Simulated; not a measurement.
Structures of equal composition on the (111)A surface of zinc-blende InP (In plane on top): 2x2 cell from a buckled start; relaxed from the ideal In-terminated 1x1. The slabs share one bottom face, and each structure is named by its start. These are constructed structures in small cells; real faces may alloy, dewet or reconstruct in larger ones, and not all known structures of the face are among them. Slabs of about 14 Å with all that they carry, Fermi-Dirac smearing of 0.025 eV. Bottom of the slabs: H on three of the four bottom P atoms of a 2x2 cell, the fourth left bare. Both structures were run in this 2x2 cell on a 3x3x1 mesh, so the ideal start could buckle too. Relaxed from the named starts with such symmetry as they have, on meshes of like density; energies extrapolated to zero smearing; no spin-orbit coupling, no U. Spin-polarised runs, if any, are marked in brackets, and their order is one that fits the cell; the others ran without spin. Where a second, spin-polarised start was run, the lower counts.

Host crystal: zinc-blende InP, with a band gap (PBE, scalar-relativistic without spin-orbit coupling).

Method: PBE (plane waves to 420 eV, PAW).

Question: Order them by energy per 1x1 cell (lowest first) at the level PBE.

Answer: 2x2 cell from a buckled start (0.000 eV [spin, 0.8 μB a cell], no gap over 0.04 eV on the mesh), relaxed from the ideal In-terminated 1x1 (0.015 eV (like top atoms buckled by 1.6 Å) [spin start, no net moment], no gap over 0.04 eV on the mesh)
